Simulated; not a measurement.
A periodic model of amorphous Hf39O80 on germanium (001): Atoms 1 to 56 are the crystal's; the lateral cell is the crystal's, and c was relaxed.

```
CELL_PARAMETERS angstrom
     11.52000     0.00000     0.00000
      0.00000    11.52000     0.00000
      0.00000     0.00000    23.14862
ATOMIC_POSITIONS crystal
  Ge 0.08925 0.34059 0.02209
  Ge 0.42659 0.18966 0.01886
  Ge 0.08856 0.89147 0.99474
  Ge 0.37064 0.65807 0.02252
  Ge 0.58377 0.36960 0.00504
  Ge 0.85074 0.12372 0.00262
  Ge 0.69456 0.95097 0.01576
  Ge 0.90587 0.64535 0.01690
  Ge 0.98090 0.01444 0.06961
  Ge 0.25181 0.25663 0.08176
  Ge 0.02561 0.51561 0.07598
  Ge 0.23916 0.80284 0.06711
  Ge 0.52586 0.03071 0.07314
  Ge 0.74847 0.27308 0.06435
  Ge 0.50258 0.51902 0.07526
  Ge 0.75689 0.77320 0.06989
  Ge 0.12009 0.12535 0.13408
  Ge 0.36920 0.40551 0.14018
  Ge 0.14122 0.65471 0.13420
  Ge 0.38390 0.90656 0.12930
  Ge 0.64042 0.15620 0.13693
  Ge 0.87492 0.39847 0.12718
  Ge 0.62857 0.65014 0.13451
  Ge 0.87630 0.88854 0.13939
  Ge 0.99912 0.26998 0.18905
  Ge 0.25981 0.01901 0.19585
  Ge 0.01102 0.76960 0.19752
  Ge 0.25204 0.53449 0.20394
  Ge 0.50409 0.27620 0.19484
  Ge 0.75089 0.02057 0.19995
  Ge 0.49846 0.77597 0.19579
  Ge 0.75607 0.51961 0.19272
  Ge 0.12154 0.39448 0.25498
  Ge 0.37542 0.15384 0.25520
  Ge 0.14035 0.89185 0.25818
  Ge 0.38225 0.65701 0.26751
  Ge 0.63269 0.39910 0.25703
  Ge 0.88552 0.14415 0.25575
  Ge 0.61036 0.90591 0.26233
  Ge 0.88412 0.63927 0.25499
  Ge 0.01119 0.01657 0.31482
  Ge 0.24702 0.27143 0.31543
  Ge 0.00157 0.51389 0.32127
  Ge 0.26451 0.79599 0.33311
  Ge 0.47776 0.03391 0.32756
  Ge 0.76245 0.27199 0.31596
  Ge 0.48689 0.50083 0.32322
  Ge 0.75266 0.77160 0.31030
  Ge 0.15281 0.12175 0.37702
  Ge 0.36851 0.36616 0.39027
  Ge 0.12221 0.65861 0.37830
  Ge 0.32201 0.97047 0.40138
  Ge 0.63382 0.14761 0.37518
  Ge 0.87812 0.39190 0.38448
  Ge 0.64995 0.61262 0.36159
  Ge 0.89331 0.87647 0.37037
  Hf 0.86782 0.17597 0.81670
  Hf 0.42584 0.66496 0.75443
  Hf 0.63969 0.38135 0.77029
  Hf 0.68127 0.96835 0.89897
  Hf 0.43587 0.08098 0.91166
  Hf 0.49315 0.28322 0.49833
  Hf 0.99956 0.45013 0.67797
  Hf 0.85990 0.86413 0.79407
  Hf 0.20363 0.24617 0.59100
  Hf 0.13234 0.16221 0.75012
  Hf 0.37625 0.79335 0.88151
  Hf 0.60536 0.06190 0.58776
  Hf 0.68607 0.66252 0.81569
  Hf 0.16683 0.83551 0.75389
  Hf 0.13647 0.00990 0.87806
  Hf 0.32071 0.40744 0.99137
  Hf 0.86089 0.50653 0.87893
  Hf 0.95862 0.25859 0.49010
  Hf 0.52350 0.53332 0.90840
  Hf 0.62094 0.94526 0.71020
  Hf 0.26765 0.53838 0.49321
  Hf 0.52524 0.54056 0.56932
  Hf 0.96819 0.72530 0.65339
  Hf 0.68860 0.78995 0.55790
  Hf 0.36471 0.34628 0.82348
  Hf 0.34862 0.03015 0.52705
  Hf 0.04971 0.71897 0.88352
  Hf 0.35234 0.80080 0.61680
  Hf 0.81219 0.97346 0.46826
  Hf 0.26240 0.51968 0.63164
  Hf 0.98133 0.73417 0.48893
  Hf 0.47782 0.26406 0.66993
  Hf 0.72591 0.32914 0.60378
  Hf 0.07280 0.28159 0.90666
  Hf 0.14458 0.50632 0.80708
  Hf 0.76180 0.50448 0.49122
  Hf 0.93727 0.15052 0.64395
  Hf 0.70062 0.64048 0.67320
  Hf 0.08631 0.93613 0.56548
  O  0.66670 0.91223 0.63197
  O  0.55055 0.09241 0.67925
  O  0.56190 0.24244 0.58919
  O  0.16051 0.38430 0.65501
  O  0.87526 0.68614 0.84501
  O  0.68898 0.57767 0.89564
  O  0.02342 0.22858 0.56953
  O  0.25815 0.86444 0.55096
  O  0.83519 0.02145 0.85433
  O  0.70613 0.83348 0.84176
  O  0.00020 0.92451 0.49296
  O  0.23918 0.28572 0.76588
  O  0.32859 0.22268 0.52329
  O  0.14246 0.65514 0.46120
  O  0.64221 0.63439 0.51348
  O  0.51037 0.91309 0.89681
  O  0.26215 0.47941 0.41375
  O  0.99201 0.82426 0.72543
  O  0.47237 0.31000 0.75365
  O  0.18205 0.00271 0.78158
  O  0.88623 0.33176 0.65016
  O  0.85648 0.13194 0.48866
  O  0.18782 0.37189 0.86346
  O  0.29928 0.96150 0.89332
  O  0.99496 0.75087 0.96994
  O  0.87682 0.58080 0.67963
  O  0.31786 0.52227 0.78727
  O  0.71379 0.02590 0.40385
  O  0.60255 0.11745 0.90120
  O  0.59681 0.24500 0.43391
  O  0.90886 0.32298 0.87348
  O  0.75944 0.74458 0.74200
  O  0.03827 0.76145 0.57450
  O  0.02504 0.43070 0.75973
  O  0.22541 0.85137 0.67274
  O  0.03900 0.53997 0.87826
  O  0.19207 0.07491 0.56019
  O  0.20434 0.43482 0.55259
  O  0.44650 0.94610 0.59153
  O  0.53371 0.42917 0.83872
  O  0.58949 0.58171 0.74022
  O  0.50423 0.67286 0.84075
  O  0.37625 0.42922 0.91217
  O  0.42441 0.43876 0.63052
  O  0.76552 0.14956 0.60836
  O  0.74990 0.51113 0.40344
  O  0.76513 0.49626 0.80054
  O  0.72001 0.24446 0.79839
  O  0.11848 0.67918 0.79565
  O  0.43700 0.67798 0.94731
  O  0.83831 0.36686 0.53251
  O  0.02589 0.87932 0.84198
  O  0.86687 0.54133 0.96210
  O  0.25182 0.55641 0.00359
  O  0.14045 0.13532 0.93606
  O  0.21576 0.74081 0.90155
  O  0.51215 0.81227 0.72445
  O  0.81349 0.79529 0.49548
  O  0.77280 0.98039 0.74673
  O  0.09769 0.60064 0.65591
  O  0.99056 0.75090 0.39782
  O  0.90761 0.58436 0.50582
  O  0.11239 0.15814 0.66485
  O  0.05416 0.15792 0.83627
  O  0.94511 0.16367 0.73736
  O  0.62340 0.40400 0.52947
  O  0.68261 0.50869 0.61725
  O  0.33907 0.65266 0.67931
  O  0.80524 0.74049 0.61637
  O  0.96639 0.98430 0.62116
  O  0.42889 0.46912 0.50200
  O  0.37506 0.18882 0.85738
  O  0.33972 0.63671 0.56731
  O  0.32402 0.78894 0.79529
  O  0.56061 0.70126 0.61392
  O  0.50726 0.09863 0.51348
  O  0.08112 0.20327 0.43598
  O  0.33165 0.20167 0.64361
  O  0.65000 0.33721 0.68561
  O  0.67613 0.95299 0.52535
```

Level of theory: PBE, scalar-relativistic without spin-orbit coupling (plane waves to 420 eV, PAW).

The film was packed at random, melted and quenched by ab initio MD while the crystal's atoms were held, annealed with the faces free, and all was then relaxed with DFT. The hot cell started wider than the set density and was brought back towards it in steps. It is a model cell: composition and starting density were chosen by hand. No dispersion term was used.

Neighbours within Ge-Ge 2.81 Å, Ge-Hf 2.99 Å, Ge-O 2.23 Å, Hf-Hf 3.34 Å, Hf-O 2.74 Å, O-O 1.58 Å count as bonded. Two cations that share two anions don't count as bonded, nor two that share one unless they lie closer than Ge-Ge 2.57 Å, Ge-Hf 2.91 Å, Hf-Hf 3.25 Å.

Which bonds join crystal and film, and how many per nm² of interface (two interfaces a cell)?

Ge-O: 14 (5.3 per nm²), Ge-Hf: 7 (2.6 per nm²).

Give the coordination and bond lengths of the film's atoms.


Mean coordination of Hf by anions: 5.51 (1 with 2, 5 with 4, 12 with 5, 14 with 6, 7 with 7); 7 close contacts or bonds to cations besides
Mean coordination of O: 2.86 (20 with 2, 51 with 3, 9 with 4)
Mean Hf-O bond: 2.113 Å (spread 0.116 Å, 215 counted)
Bond angle at Hf: mean 103.3°, spread 28.2°
Bond angle at O: mean 117.2°, spread 19.5°
